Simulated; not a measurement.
We consider NiAs-type CoSb, described by HSE06-D3(BJ) (plane waves, PAW).

Run with plane-wave cutoff 460 eV, 9×9×6 k mesh (along the axes of the cell as run), Fermi–Dirac smearing 0.05 eV, no spin polarisation, scalar-relativistic PAW data made under PBE.

Computed at the level's own relaxed cell.

### Question
Predict the lattice constant a and c axis length.

### Answer

- lattice constant a: 3.751 Å
- c axis length: 5.083 Å

Note: the run has no spin polarisation, so it can have missed a magnetic state.

Spin–orbit coupling is not included.

Static lattice: no zero-point or thermal effects.
